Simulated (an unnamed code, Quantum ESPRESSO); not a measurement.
A Quantum ESPRESSO input for a self-consistent single point of K2Te2Pt (P1, 5 atoms in the cell) (DFT, PBEsol, plane waves, GBRV 1.5 ultrasoft (PBESOL) pseudopotentials):

```fortran
&control
 calculation = 'scf'
 prefix = 'k2te2pt'
 outdir = './tmp'
 pseudo_dir = './'
 tprnfor = .true.
 tstress = .true.
/
&system
 ibrav = 0
 nat = 5
 ntyp = 3
 ecutwfc = 40
 ecutrho = 320
 occupations = 'smearing'
 smearing = 'fd'
 degauss = 0.000734986
/
&electrons
 conv_thr = 1.0d-9
/
ATOMIC_SPECIES
K     39.0983  k_pbesol_v1.4.uspp.F.UPF
Te   127.6000  te_pbesol_v1.uspp.F.UPF
Pt   195.0840  pt_pbesol_v1.4.uspp.F.UPF
ATOMIC_POSITIONS crystal
K     0.297086000    0.784627000    0.496489000
K     0.710329000    0.212281000    0.511037000
Te    0.776093000    0.496765000    0.272553000
Te    0.219250000    0.494507000    0.712732000
Pt   -0.002758000    0.011820000    0.007188000
K_POINTS automatic
4 4 4  0 0 0
CELL_PARAMETERS angstrom
  -1.966407000     3.910350000     5.091062000
   1.966407000    -3.910350000     5.091062000
   1.966407000     3.910350000    -5.091062000
```

Problem. Translate this input to the unnamed code.

Solution. One input that does it (others would too):

Unnamed-code input:
```yaml
# K2Te2Pt
crystal:
  lattice:
    - [-1.96640700, 3.91035000, 5.09106200]
    - [1.96640700, -3.91035000, 5.09106200]
    - [1.96640700, 3.91035000, -5.09106200]
  atoms:
    - { symbol: K, position: [0.29708600, 0.78462700, 0.49648900] }
    - { symbol: K, position: [0.71032900, 0.21228100, 0.51103700] }
    - { symbol: Te, position: [0.77609300, 0.49676500, 0.27255300] }
    - { symbol: Te, position: [0.21925000, 0.49450700, 0.71273200] }
    - { symbol: Pt, position: [-0.00275800, 0.01182000, 0.00718800] }
basis:
  ecutwfc: 420.0
kpoints:
  mp_grid: { grid: [4, 4, 4] }
hamiltonian:
  xc: pbesol
  pseudopotentials: { paw: { folder: ./paw }, kind: paw }
scf:
  occupations: { method: fermi_dirac, width: 0.01 }
output:
  forces: true
  eigenvalues: true
  stress: true
```

Basis settings and potentials, where a program has them, do not carry over. This input uses DFT, PBEsol, plane waves, PAW files made with PBE.

The starting cell comes from a database of computed structures (which also holds hypothetical and non-ambient phases and stackings), without a prior relaxation at this level. Its lattice was rescaled by a random factor within 2.5 % of one. For this run, on top of that: atoms moved at random.
